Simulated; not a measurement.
Al2O3: pressure series

Take Al₂O₃ in the corundum structure (space group R-3c, No. 167; a = 4.7732 Å, c = 13.0134 Å (hexagonal axes)) as the base.

Cell and atoms are relaxed at each pressure.

Calculations: PBEsol/PAW, scalar-relativistic without spin-orbit coupling, earlier PAW set.

```csv
pressure (GPa),volume per atom (Å³/atom)
-2,8.631
-1,8.595
0,8.559
2.1,8.486
4.5,8.407
9,8.267
15,?
22.5,7.906
30,7.734
```

Question: Fit the third-order Birch–Murnaghan form P(V) = (3B₀/2)[(V₀/V)^(7/3) − (V₀/V)^(5/3)]·[1 + (3/4)(B₀′ − 4)((V₀/V)^(2/3) − 1)] (squares taken in P) to the rows shown and predict the withheld row.

Answer: Least squares on the printed values gives V₀ = 8.559 Å³/atom, B₀ = 242 GPa, B₀′ = 4.0; this predicts 8.097 Å³/atom, and the run gives 8.097 Å³/atom, in agreement.

Load acts through the strain it causes; cell and atoms are relaxed under it. No phonon test of stability was made. Competing high-pressure phases were not computed.
